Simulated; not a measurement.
Consider Zn vacancy in spinel ZnGa2O4, charge state -2. The step: a nearby Zn atom hops onto the vacant site; the atom moves 3.60 Å along (-0.25, -0.25, -0.25) of the unit cell; the moving atom starts with neighbours 3 O at 1.99, O at 2.02 Å and ends with 3 O at 1.99, O at 2.02 Å. A PBE band (plane-wave PAW, the Γ point alone, 56 host sites, 22 SCF runs with any check of the saddle's order, static, no finite-size correction) gives a forward barrier of 0.72 eV. The saddle point's order was not checked, and it lies on a symmetry element of the cell, where a band can be held. The charge state is imposed; whether it is stable for some Fermi level was not computed. Forms of the defect that were not tried may lie lower.

Single points at the band's start and saddle point can refine it. Rough cost of one point, in units of the band's mean SCF on the same machine:

```json
[
 {"Level": "PBE, a 2×2×2 k-point mesh shifted by half a step", "Cost of one point": "about 7"},
 {"Level": "r2SCAN at 500 eV, the Γ point alone", "Cost of one point": "about 3"}
]
```

### Question
Which of these move the barrier by more than 0.1 eV, and how far does each move it?

### Answer
Not one does. PBE, a 2×2×2 k-point mesh shifted by half a step: +0.01 eV; r2SCAN at 500 eV, the Γ point alone: -0.01 eV. Each functional is compared with PBE at the same k-points.

The program is a quantum-chemistry and plane-wave code.
